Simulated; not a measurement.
Rh, point defects

The reference is a 12-atom supercell of Rh in the fcc (Cu type) structure (space group Fm-3m, No. 225; a = 3.830 Å) at its relaxed geometry.

One neutral defect a cell, atoms relaxed at fixed cell.

Computed with PBE (plane waves to 420 eV, PAW, no spin-orbit coupling), earlier PAW set.

```csv
change,pressure,largest displacement of a host atom from its site in the perfect cell
perfect supercell,0.0 GPa,–
Li interstitial (started 1.92 Å from the nearest host atom),17.3 GPa,0.16 Å
"H interstitial (started 1.92 Å from the nearest host atom), symmetric start",3.9 GPa,0.03 Å
C on a Rh site (the C atom relaxed far off the site's centre),-1.9 GPa,0.36 Å
"Bi on a Rh site, symmetric start",13.9 GPa,0.06 Å
```

In so small a cell the defect repeats every few ångströms: this is an ordered compound, not a dilute defect. Defects with a symmetric start kept the site's symmetry and may sit on a saddle; the others started slightly shaken. The final runs are not spin-polarised. An odd electron count without spin: LiRh12, Rh12H and Rh11C.

The program is a quantum-chemistry and plane-wave code.
